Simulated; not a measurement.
Base system: GaN in the zinc blende structure (space group F-43m, No. 216; a = 4.4981 Å). Axes: x, y, z lie along the cube axes.

Structures relaxed with the program, PBEsol, PAW, cutoff 420 eV, scalar-relativistic without spin-orbit coupling.

Base:

Simulated powder pattern, Co Kα, λ = 1.79026 Å (kinematic, ideal powder, no thermal factors, no anomalous dispersion; the 14 strongest lines at most, above 2 %, up to 2θ = 90°):

| 2θ (°) | I/Imax (%) | hkl |
|---|---|---|
| 40.32 | 100 | (111) |
| 46.91 | 32 | (200) |
| 68.51 | 41 | (220) |
| 82.60 | 38 | (311) |
| 87.16 | 8.3 | (222) |

Perturbation: the cell is compressed by 2.50 % along z with no lateral relaxation, atoms relaxed at fixed cell.

After the change:

Simulated powder pattern, Co Kα, λ = 1.79026 Å (kinematic, ideal powder, no thermal factors, no anomalous dispersion; the 14 strongest lines at most, above 2 %, up to 2θ = 90°):

| 2θ (°) | I/Imax (%) | hkl |
|---|---|---|
| 40.69 | 100 | (111) |
| 46.91 | 22 | (200) |
| 48.19 | 10 | (020) |
| 68.51 | 14 | (202) |
| 69.52 | 26 | (220) |
| 82.84 | 26 | (311) |
| 84.74 | 12 | (131) |
| 88.10 | 8.3 | (222) |

The indices refer to the base's conventional cell; after the change they are given in the axis order x, z, y, so that the second index belongs to the compressed axis; one index is shown for lines that coincide. The space group is now I-4m2 (No. 119).

The base cell is fully relaxed; only the changed cell carries an imposed strain. Whether these cells are dynamically stable was not tested. This is not the structure that GaN has at room temperature and ambient pressure.
